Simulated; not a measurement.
Take Sb in the A7 type structure (space group R-3m, No. 166; a = 4.328 Å, c = 11.344 Å (hexagonal axes); layered) as the base.

Calculations: r2SCAN+rVV10 (plane waves to 500 eV, PAW, no spin-orbit coupling).

One change was made to it. Results:

```
quantity                             base       after
-----------------------------  ----------  ----------
shortest interatomic distance     2.920 Å     2.518 Å
density                        6.59 g/cm³  9.34 g/cm³
```

Problem. Which change produced these results?
(A) Sb → Ga
(B) Sb → Cu
(C) Sb → P

Solution. B, Sb → Cu. For comparison, the shortest interatomic distance in the other runs: Sb → Ga gives 2.687 Å; Sb → P gives 2.301 Å.

Stability against distortions was not tested. For P in this form, whether it has been made was not checked. All final runs are without spin polarisation. Cu (to Fm-3m) and Ga changed shape or symmetry markedly on relaxing and may have left the parent's structure type. This is not the structure that Ga has at room temperature and ambient pressure. This is not the structure that P has at room temperature and ambient pressure.

The program is a first-principles code.
